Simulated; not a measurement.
A 48-atom cell of Ag on the S site in monolayer 1H MoS2, charge 0, off equilibrium (a step of a relaxation). The numbers are results of PBE, PAW (plane waves to 420 eV), not measurements. 3×3×1 Γ-centred k-points, spin-polarised from a moment of 1 μB. The relaxation began from host sites, with small random moves.

```
48
Lattice="12.739 0.000 0.000 -6.369 11.032 0.000 0.000 0.000 20.000" Properties=species:S:1:pos:R:3 pbc="T T T"
Mo     0.042     1.796    10.000
Ag     1.562     0.907    11.613
S      1.604     0.971     8.465
Mo    -1.601     4.597    10.002
S     -0.045     3.654    11.594
S      0.003     3.682     8.445
Mo    -3.176     7.356    10.002
S     -1.591     6.427    11.564
S     -1.594     6.433     8.446
Mo    -4.758    10.081    10.047
S     -3.148     9.235    11.586
S     -3.176     9.196     8.438
Mo     3.184     1.798     9.956
S      4.819     0.877    11.554
S      4.780     0.916     8.429
Mo     1.560     4.630     9.963
S      3.239     3.701    11.574
S      3.180     3.682     8.444
Mo     0.002     7.346    10.004
S      1.597     6.437    11.555
S      1.595     6.438     8.445
Mo    -1.573    10.141     9.951
S     -0.005     9.186    11.561
S     -0.007     9.191     8.443
Mo     6.369     1.838     9.991
S      7.969     0.920    11.558
S      7.961     0.912     8.443
Mo     4.774     4.601    10.007
S      6.372     3.670    11.559
S      6.372     3.674     8.430
Mo     3.183     7.355    10.009
S      4.772     6.438    11.570
S      4.784     6.430     8.439
Mo     1.587    10.117    10.006
S      3.178     9.190    11.558
S      3.185     9.195     8.446
Mo     9.546     1.837    10.003
S     11.117     0.869    11.551
S     11.138     0.923     8.438
Mo     7.961     4.595    10.009
S      9.556     3.680    11.554
S      9.562     3.679     8.433
Mo     6.378     7.352     9.999
S      7.963     6.431    11.571
S      7.957     6.435     8.430
Mo     4.727    10.084    10.017
S      6.353     9.246    11.540
S      6.376     9.194     8.431
```

Problem. Which atoms (counted from 1) feel the largest forces, and how much energy is released by the end of this relaxation?

Solution. 
| atom | Fx | Fy | Fz | size (eV/Å) |
|---|---|---|---|---|
| Ag2 | 0.74 | 0.11 | 6.24 | 6.28 |
| Mo1 | -4.09 | 1.83 | -2.38 | 5.07 |
| Mo10 | -0.02 | -1.03 | -3.27 | 3.43 |
| Mo13 | 2.96 | 1.56 | -0.63 | 3.41 |
| Mo16 | 0.67 | -0.99 | 1.52 | 1.94 |
| Mo46 | 1.12 | 0.69 | -0.92 | 1.60 |
Relaxation lowers the energy by 1.97 eV.
